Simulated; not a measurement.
A frame of ab initio MD of molten carbon (C₁₂₉), 164 fs into this leg, kinetic temperature 4127 K, at a set volume. The leg lasts 0.2 ps and starts with fresh velocities, so the frame isn't in equilibrium. It is a model cell: composition and starting density were chosen by hand, and all elements were melted together.

```
C
1.0
   11.27775     0.00000     0.00000
    0.00000    11.27775     0.00000
    0.00000     0.00000    11.27775
C
129
Cartesian
  9.77156   0.44526   6.51761
  2.96164   2.69535   4.36144
 10.10363   7.82802   8.77444
  5.73243   3.69156   1.41245
  3.62656   1.51406   7.54772
  9.27299   8.53233   9.42151
  0.94881   5.40695   5.20344
  6.08101   5.77645   5.61836
  3.22087   0.21280   5.03359
  5.07994   5.86283   8.36852
 -0.71075   2.02470   0.90877
  2.16174   5.12777   7.44525
  3.68564   9.01816   8.01168
 -0.55333  11.02053   7.76907
  1.83095   4.01023   9.66015
  4.47481   4.36615   7.57257
  2.03658   6.84744   7.39157
  4.97000   2.93557  -1.24855
  8.52273   8.78250   3.30522
  1.68647  10.93782   5.99880
  5.49138   9.71713   9.97099
 -0.75662   0.14370   9.13545
  3.31464   3.62304   4.94676
  0.99021   0.28232   1.94539
  7.27958   7.40714   8.40405
  8.75531   4.93928  -1.62339
  1.94796   6.14675   3.12897
  0.72506   7.08120   3.29232
  4.70360   6.83461   3.67023
  3.08600   4.06780   7.01563
  3.05838   2.50768   1.91859
  4.52602   0.49411  10.55730
  8.55609  10.41160   1.63415
  4.40973   9.96840   8.99349
  9.51856   2.69769   9.37516
  5.02601   6.43846   1.26023
  7.64552   6.17733   5.24796
 11.19515   6.33673   6.96099
  0.42230   1.42255   1.62026
  4.28131   7.15931   8.95993
  5.56215   3.59999   7.28318
  4.75847   0.21778   2.41155
  4.74398   6.78417  11.20429
  2.10184   5.69203   4.59552
 10.06353   4.51781   8.12418
  7.89101   5.48435  10.28395
 10.22007   5.99115   7.90812
  4.29250   9.67396   5.83290
  2.98674   1.10474   4.06788
  0.72501  11.12487   0.86370
  5.12999   8.61656   6.03371
  3.59860  -0.14773   9.66628
 -0.10146   8.09836   3.31639
  7.00729   2.67453   9.08436
  5.27290  10.49525   3.65271
  0.88158  10.54892  -0.25256
  8.58088   0.46232  13.49238
 -1.22639   1.39124  10.86356
  4.38524   3.98299   1.50868
  0.85479   0.98627   6.05644
  0.64550   9.68638   7.68734
  5.81115   9.73003   1.88277
  5.56213   5.90446  10.69933
 11.04190   3.77039   7.01256
  6.63309   5.20829  10.70955
  2.18713   8.32627  10.82120
  3.20614   9.27355   6.70441
  9.54657   5.17573   4.65866
  7.60700   2.33135  11.58814
 10.76888   5.69272   4.81540
  5.53325   4.20506  10.14920
  2.74367   2.68823   6.89225
  9.51432   9.51972  10.47730
  9.19032  10.14495  11.48590
  7.03254   8.90401   3.95113
  0.20652   8.44541   8.06921
  6.24240   2.48177   7.92677
  9.28408   8.37063   5.36852
  5.35502  10.78705  11.04505
  8.50855   0.22973   6.05627
  1.66763   9.85760   6.72606
  5.36168  10.84749   1.29864
  6.76631   9.10028  10.00213
  1.55319   2.72567   9.45414
  1.63983   9.73256  10.62083
  7.44547   3.73803   5.39606
  3.57122   1.07904   2.59396
  3.81957   7.43194  10.50277
  3.84446   5.28159   1.60055
  8.81967   7.98478   6.54521
  8.28181   0.68561   3.96225
  7.79765   8.22877   9.35523
  7.64949   6.24959   7.49630
  6.21316   8.62435   2.42752
  3.45993   4.97117   4.58907
  7.50742  11.11795   4.92076
 10.73975   1.43537   6.02470
  4.52539   5.37447   3.81566
  8.54743   1.88387   4.30775
  9.75158   3.94140  -1.73759
  3.37383   7.74725   8.21955
  0.74885   5.22327   6.54606
  7.77269   2.53397   5.02026
  7.53744   1.50546   1.27090
  6.42090  10.11182   4.40091
  9.90563   8.29088   3.74606
  5.48958   7.22426   2.61626
  1.52598   5.95041   0.12008
 11.27154   2.63853   6.38710
  1.37193   2.26835   6.14381
  3.04315   0.73521   8.65952
  1.87026   7.10828  10.66178
  8.34954   4.84367   5.06142
  1.53293   4.64212   0.04451
  6.50216   4.57478   6.42060
  1.91278   1.44633   9.21995
  0.85179   7.36246   7.30446
  5.46731   7.54268   5.80731
 10.26650   1.36079   9.57210
  7.92663   2.36751  10.02907
  2.51697   5.90739   1.64552
  5.60792   7.12760   8.28470
  8.70411   9.21340   2.33408
  6.86671   3.20790   1.21729
  8.18926   6.74436   6.48583
  4.29651  10.52248   4.58802
  5.41425   4.99017   4.62463
  4.55165   1.88874  10.61956
  1.76250   2.46098   1.57739
```

All values below come from PBE, scalar-relativistic without spin-orbit coupling (plane waves to 420 eV, PAW). Sampling: the zone centre alone; Fermi-Dirac width 0.1 eV; no spin polarisation. One k-point is coarse where levels lie close to the Fermi energy, as here: forces can move by some tenths of an eV/Å on a denser mesh.

Question: Predict the force on each atom.

Answer: 
```
atom     Fx      Fy      Fz
----  -----  ------  ------
C1    -0.02    0.00    0.28
C2    -3.74  -13.59   -5.21
C3     7.44   -2.94   -5.94
C4    -3.39    0.56    0.92
C5    -2.84    1.22    0.34
C6    -4.90    2.70    4.84
C7    -3.12    0.40   -2.37
C8     1.88    1.84   -1.97
C9    -1.93   -3.67   -0.44
C10   -3.70   -1.25   -0.86
C11   -0.40   -3.72   -3.70
C12   -3.59    3.10   -2.91
C13   -0.48    2.42    0.94
C14    0.41   -1.26    2.19
C15   -2.03   -0.14    3.21
C16   -2.58    2.04    0.18
C17    9.09   -2.13    3.42
C18    0.57    2.44    2.22
C19   -3.20  -12.77   23.68
C20    1.50    6.98   -3.17
C21    2.30   -0.27    0.52
C22    1.66   -2.48   -6.64
C23    3.32    8.80    2.04
C24    1.74   -1.55    8.58
C25   -5.04   -4.19   -0.87
C26    3.18   -2.93    1.26
C27   -3.48    3.34   -2.23
C28    1.56    0.28   -1.67
C29    1.46   -0.47   -1.10
C30    2.69    2.92    4.97
C31    0.44   -2.28   -0.40
C32   -1.70    1.41   -0.73
C33    3.76   -0.64   -3.17
C34   -1.67    0.16    1.88
C35   -4.01   -8.45    2.72
C36   -1.74   -0.17    4.66
C37   -1.16   -3.23   -0.25
C38   -0.33   -1.12    2.11
C39   -0.51    8.75   -3.04
C40    2.34   -4.17    4.16
C41    5.20    0.11   -0.70
C42   -1.93    0.71    1.33
C43   -1.53    2.44    3.74
C44    3.44   -0.77   -5.17
C45    4.56    0.79   -1.07
C46   -2.04    0.74    2.20
C47    0.35    1.02    0.55
C48   -1.85   -0.32   -0.79
C49    1.74    6.63   -4.08
C50   -1.18   -2.52   -2.88
C51   -1.58    7.25    1.38
C52    3.27   -2.55   -5.23
C53    0.80   -3.04    0.20
C54   -1.49   -2.76   -3.30
C55   -2.81    4.37   -1.17
C56   -3.25    2.78   -1.76
C57   -3.52    0.63    0.66
C58    2.60    3.07   10.12
C59   -0.66   -0.35    0.95
C60    2.56   -4.50   -1.25
C61   -4.18    1.30    0.11
C62    0.37   -1.51    0.21
C63   -1.64   -2.08   -0.79
C64   -1.80    6.50    2.48
C65    1.20   -3.31   -2.34
C66    2.19    5.34   -1.75
C67   -2.53    4.92   -0.61
C68    8.28    1.06    0.05
C69    0.03    2.88   -5.10
C70   -1.41   -2.52   -2.02
C71    1.07    2.32    0.76
C72   -1.70   -4.24    0.31
C73   -0.25   -0.53   -1.57
C74   -2.61    0.89    2.76
C75    0.60    1.51   -4.11
C76   -1.68   -1.34    0.46
C77    1.06    3.21    2.02
C78    2.56   -0.31    0.62
C79    0.07    0.65    2.78
C80   -1.31   -2.15   -1.45
C81    3.78   -1.52    0.00
C82    1.32   -1.73   -3.47
C83   -0.01   -0.86   -0.65
C84    1.85   -1.92   -0.51
C85    6.26   -9.03   -2.14
C86   -0.26    5.10    2.49
C87    1.47    1.35    2.77
C88   -2.92    1.84   -3.83
C89    1.50    0.73   -0.55
C90    2.45    2.42   -5.15
C91   -1.82   -7.25   -5.55
C92   -1.60    2.86    0.72
C93   -2.55   -1.62    7.32
C94   -1.04   -3.94    3.59
C95   -3.60   -0.66    1.54
C96    2.83    0.57    0.64
C97   -1.10   -4.84    0.87
C98   -4.43    5.59   -3.23
C99    2.05    2.08    0.31
C100   0.80    8.00   -5.90
C101  -6.63   -0.29   -4.45
C102   0.32   -6.21    5.65
C103  -0.57    3.03    2.19
C104   2.80   -2.97    5.39
C105   7.05   -0.34   -0.64
C106  -4.11    1.09    5.79
C107  -0.69    1.16   -4.08
C108   2.48    2.02    2.18
C109  -0.24    4.01    0.29
C110   3.86    0.02    2.39
C111  -2.57    3.12   -0.78
C112  -0.62   -4.19    1.86
C113  -4.56    2.27   -0.42
C114   0.56   -2.91   -4.07
C115   0.34   -3.04    1.79
C116   0.23    3.18   -0.41
C117  -4.15    0.89    1.42
C118   3.53  -13.90   -2.45
C119  -1.67    2.47   -0.73
C120   0.67    1.21    0.14
C121  -1.68   -0.92    3.70
C122   4.53   -1.27    1.72
C123   3.04   14.60  -24.37
C124   1.61   -3.37   -0.94
C125   1.28    2.37   -5.31
C126  -4.82   -0.48    6.13
C127   4.52   -0.68    3.92
C128   0.39   -0.95   -0.24
C129  -0.66    0.67    0.09
```
(forces in eV/Å)
